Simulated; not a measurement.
Start of a relaxation of CaF2-ML on CaF2-ML on CaF2-ML on CaF2-ML (facing atoms over hollows or bridges; CaF2-ML a predicted or substrate-bound sheet, here free):

```xyz
12
Lattice="3.5918 0.0000 0.0000 -1.7959 3.1106 0.0000 0.0000 0.0000 34.9000" Properties=species:S:1:pos:R:3 pbc="T T T"
F      1.7959     1.0369     9.0000
Ca     0.0000     0.0000     9.9500
F      0.0000     2.0737    10.9000
F      1.7959     1.0369    14.0000
Ca     0.0000     0.0000    14.9500
F      0.0000     2.0737    15.9000
F      1.7959     1.0369    19.0000
Ca     0.0000     0.0000    19.9500
F      0.0000     2.0737    20.9000
F      1.7959     1.0369    24.0000
Ca     0.0000     0.0000    24.9500
F      0.0000     2.0737    25.9000
```

These are PBE+D3(BJ) (plane waves to 420 eV, PAW) values and carry that method's errors. Spin–orbit coupling is left out. Its k-point mesh 9×9×1, Fermi–Dirac width 0.01 eV. A dipole correction is on.

Held fixed: the whole cell; free forces relaxed under 0.012 eV/Å.

Problem. What does it relax into, and how much energy is released?

Solution. The energy falls by 0.105 eV, and the end has space group P-3m1, which the start had and the run cannot lower; the largest move of an atom within the cell is 1.016 Å (F10).

```xyz
12
Lattice="3.5918 0.0000 0.0000 -1.7959 3.1106 0.0000 0.0000 0.0000 34.9000" Properties=species:S:1:pos:R:3 pbc="T T T"
F      1.7959     1.0369     9.9934
Ca     0.0000     0.0000    10.9559
F      0.0000     2.0737    11.9160
F      1.7959     1.0369    14.3328
Ca     0.0000     0.0000    15.2925
F      0.0000     2.0737    16.2516
F      1.7959     1.0369    18.6484
Ca     0.0000     0.0000    19.6075
F      0.0000     2.0737    20.5672
F      1.7959     1.0369    22.9840
Ca     0.0000     0.0000    23.9441
F      0.0000     2.0737    24.9066
```
